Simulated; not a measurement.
Terminations of the (11-21) face of hexagonal WC against the chemical potential of C. Δμ(C) runs from -0.29 eV (W-rich) to 0 (C-rich), a span set by the bulk's formation energy; reservoirs: graphite, bcc W. Values are surface energies in J/m², without vibrational terms. Labels give the top and bottom planes; other terminations than these are not in the comparison.

These are PBE (plane waves to 420 eV, PAW) values and carry that method's errors.

| Δμ(C) (eV) | C / C (excess 1 C) | W / W (excess 1 W) |
|---|---|---|
| -0.29 | 4.54 | 4.00 |
| -0.24 | 4.51 | 4.02 |
| -0.18 | 4.48 | 4.05 |
| -0.12 | 4.45 | 4.08 |
| -0.06 | 4.42 | 4.11 |
| 0.00 | 4.39 | 4.14 |
